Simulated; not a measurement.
Competing configurations of interstitial N in bcc Nb, charge 0, each relaxed. Neighbours of the defect centre in Å:

A. started at void with 4Nb nearest: Nb 2.02, Nb 2.02, Nb 2.02, Nb 2.02
B. started at octahedral site: Nb 2.03, Nb 2.03, Nb 2.23, Nb 2.23, Nb 2.23, Nb 2.23

These are PBE, PAW (plane waves to 420 eV) values and carry that method's errors. Details: 54-site cell; 4×4×4 shifted k-points; not converged in cell size; the relaxation kept the symmetry of the starting site.

B is the lowest of those found; A lies 1.34 eV above it.
